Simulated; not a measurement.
The parent structure is SnO2 (space group P4_2/nmc, No. 137; a = 3.5927 Å, c = 5.5323 Å; a hypothetical phase, not in the database extracts checked; each Sn has four nearest O, and these short bonds link into sheets normal to c).

(Cell as relaxed with PBE.)

Levels (PAW): PBE (420 eV, spin-orbit coupling left out); PBEsol (420 eV, no spin-orbit coupling).

Each level relaxes its own structure.

```
base                      PBE    PBEsol
-------------------  --------  --------
volume per atom      11.90 Å³  11.40 Å³
lattice parameter a   3.593 Å   3.558 Å
band gap              0.79 eV   0.93 eV
```

Now apply this change: cell and atoms relaxed at a pressure of 7.5 GPa.

```tsv
quantity	PBE	PBEsol
mean gap deformation potential ΔEg/Δln V	-4.5 eV	(withheld)
electron mass	0.17 mₑ along c, 0.15 mₑ across (at Γ)	(withheld)
lattice parameter a	3.557 Å	(withheld)
```

Question: Predict the PBEsol column.

Answer: 
- mean gap deformation potential ΔEg/Δln V, PBEsol: -5.4 eV
- electron mass, PBEsol: 0.18 mₑ along c, 0.16 mₑ across (at Γ)
- lattice parameter a, PBEsol: 3.524 Å

PBE's mean gap deformation potential ΔEg/Δln V lies 0.9 eV above PBEsol's; PBE's lattice parameter a lies 0.0323 Å above PBEsol's (0.9 %). Neither level is exact; PBEsol is the comparison here, not a measurement.

Load acts through the strain it causes; cell and atoms are relaxed under it. Masses are band curvatures over ±0.01 Å⁻¹ around the edge. Stability against distortions was not tested. No other phases were tried under pressure. No dispersion term is included.
